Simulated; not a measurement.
Base system: KZnF₃ in the cubic perovskite structure (space group Pm-3m, No. 221; a = 4.127 Å). Axes: x, y, z lie along the cube axes.

Level of theory: plane-wave PAW DFT at the PBE level (unnamed code 420 eV), scalar-relativistic without spin-orbit coupling.

For the base:

| Property | Value |
|---|---|
| Electron mass | 0.44 mₑ (at Γ) |
| Smallest direct gap | 5.22 eV |

Modification: uniaxial strain ε_zz = −3.00 %, all other strain components held at zero; the atoms relax in the strained cell.

**Question.** Estimate the effect on the electron mass.

**Answer.** The electron mass changes from 0.44 mₑ (at Γ) to 0.45 mₑ (at Γ).

**Question.** How does this affect the hole mass?

**Answer.** The hole mass comes out as 0.58 mₑ along z, 2.1 mₑ across (at R).

**Question.** What does the calculation give for the energy relative to the base after the change?

**Answer.** The energy goes up by 5.1 meV/atom.

**Question.** Predict the new stress.

**Answer.** The stress (xx, yy, zz, yz, xz, xy; compression positive) comes out as (1.55, 1.55, 4.10, 0.00, 0.00, 0.00) GPa.

**Question.** How does this affect the smallest direct gap?

**Answer.** The smallest direct gap grows by 0.24 eV to 5.46 eV.

Masses are band curvatures over ±0.01 Å⁻¹ around the edge. No phonon test of stability was made. Many cubic perovskites are stable only at high temperature; tilts and polar distortions were not tested.
